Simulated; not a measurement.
The reference is LaN (space group P4/nmm, No. 129; a = 3.708 Å, c = 5.262 Å; a model cell, its experimental status unchecked; relaxed with 0.1 eV smearing). Axes: x, y, z lie along a, b, c of the conventional cell.

Level of theory: PBEsol, scalar-relativistic without spin-orbit coupling.

Strains are applied to the cell and any free atomic positions relax; under biaxial strain the out-of-plane vector relaxes too.

One change was made to it. Results:

```tsv
quantity	base	after
shortest interatomic distance	2.558 Å	2.552 Å
band gap	zero	zero
```

Problem. What was done to the base?
A. biaxial strain +4.07 %, plane normal [001], relaxed out of plane
B. biaxial strain +2.39 %, plane normal [001], relaxed out of plane
C. isotropic strain −1.24 %

Solution. A, biaxial strain +4.07 %, plane normal [001], relaxed out of plane. For comparison, the shortest interatomic distance in the other runs: isotropic strain −1.24 % gives 2.521 Å; biaxial strain +2.39 %, plane normal [001], relaxed out of plane gives 2.581 Å. Under both biaxial strains the cell relaxes from P4/nmm to I4/mmm: the unequal La–N distances along c become equal, which lengthens the shortest one, while the shrinking c axis shortens it. So it does not change steadily with strain.

Stability against distortions was not tested. The base started in Pnma and relaxed to P4/nmm at this level. All final runs are without spin polarisation. The zero or small gap of LaN can change with the level of theory.
